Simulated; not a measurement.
Consider the following.

```
CELL_PARAMETERS angstrom
      3.36221     0.00000     0.00000
     -1.68111     2.91176     0.00000
      0.00000     0.00000    13.39725
ATOMIC_POSITIONS crystal
  W  0.33333 0.66667 0.25000
  W  0.66667 0.33333 0.75000
  Se 0.33333 0.66667 0.62715
  Se 0.66667 0.33333 0.12715
  Se 0.66667 0.33333 0.37285
  Se 0.33333 0.66667 0.87285
```

No spin polarisation.

Computed with plane-wave PAW DFT at the r2SCAN+rVV10 level (unnamed code 500 eV), spin-orbit coupling left out, earlier PAW set. k-mesh 11×11×3 (Γ-centred); smearing 0.05 eV (Fermi–Dirac).

Q: What valence-band top at Γ (three highest levels, from the VBM) does the calculation give?

A: 0.00, -0.86, -1.34 eV.

Q: What pressure (mean of the normal stresses, compression positive) does the calculation give?

A: -3.25 GPa.

Q: Predict the smallest direct gap.

A: 1.41 eV.

With W present, leaving out spin-orbit coupling can change the band edges. The cells carry an imposed strain or load. Whether these cells are dynamically stable was not tested. The cell was made from WSe₂ in the 2H-MoS2 type structure (space group P6_3/mmc, No. 194; layered, stacked along the Cartesian z axis) by this change: isotropic strain +1.90 %.
